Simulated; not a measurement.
Take MgS in the rock salt structure (space group Fm-3m, No. 225; a = 5.155 Å) as the base.

Perturbation: a free-standing slab of 1 layer (2 atoms, 2 a layer) is cut normal to the stacking axis, with 15 Å of vacuum and the in-plane cell relaxed.

Levels (PAW): PBE-D3(BJ) (420 eV, no spin-orbit coupling); r2SCAN (500 eV, no spin-orbit coupling).

The geometry is relaxed with PBE-D3(BJ).

- PBE-D3(BJ) band gap: 2.65 eV
- PBE-D3(BJ) gap character: direct at M
- PBE-D3(BJ) hole mass: 1.3 mₑ (at M)
- PBE-D3(BJ) electron mass: 0.38 mₑ (at M)

Predict the band gap, gap character, hole mass and electron mass from r2SCAN.

The band gap grows by 0.67 eV, from 2.65 eV to 3.32 eV; the gap character stays direct at M; the hole mass (in plane) becomes 1.2 mₑ (at M) (PBE-D3(BJ): 1.3 mₑ (at M)); the electron mass (in plane) changes from 0.38 mₑ (at M) to 0.39 mₑ (at M).

Single points use the geometry relaxed with PBE-D3(BJ). Masses are band curvatures over ±0.01 Å⁻¹ around the edge. Stability against distortions was not tested. The base started in Pnma and relaxed to Fm-3m at this level. Labels are those of the standard path for the cell's own space group.
